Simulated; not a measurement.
Ni3N, response to strain

Take Ni₃N (space group P6_322, No. 182; a = 4.546 Å, c = 4.240 Å; non-magnetic; a cell from a computed database, its experimental status unchecked) as the base. Axes: x lies along a and z along c of the hexagonal cell.

Strains are applied to the cell and any free atomic positions relax; under biaxial strain the out-of-plane vector relaxes too.

Level of theory: PBEsol, without spin-orbit coupling.

Notes on the quantities. pressure: mean of the normal stresses, compression positive; energy relative to the base: free energy F.

| change | pressure | shortest interatomic distance | energy relative to the base |
|---|---|---|---|
| base | 0.0 GPa | 1.857 Å | 0 meV/atom |
| biaxial strain −3.54 %, plane normal [001], relaxed out of plane | ___ | 1.843 Å | – |
| isotropic strain −1.33 % | 10.3 GPa | 1.838 Å | ___ |
| tensor shear ε_xy = +1.34 % | 0.1 GPa | 1.849 Å | ___ |
| tensor shear ε_yz = +0.80 % | 0.0 GPa | 1.849 Å | ___ |

### Question
Some entries are withheld; estimate them.

### Answer

- biaxial strain −3.54 %, plane normal [001], relaxed out of plane, pressure: 8.0 GPa
- isotropic strain −1.33 %, energy relative to the base: +11 meV/atom
- tensor shear ε_xy = +1.34 %, energy relative to the base: +1.6 meV/atom
- tensor shear ε_yz = +0.80 %, energy relative to the base: +0.8 meV/atom

Without a gap, meshes like the base's 12×12×11 leave anisotropic stresses uncertain by several tenths of a GPa, and small strain energies with them. No phonon test of stability was made. Seeded moments were not kept for the base. The final runs are not spin-polarised.
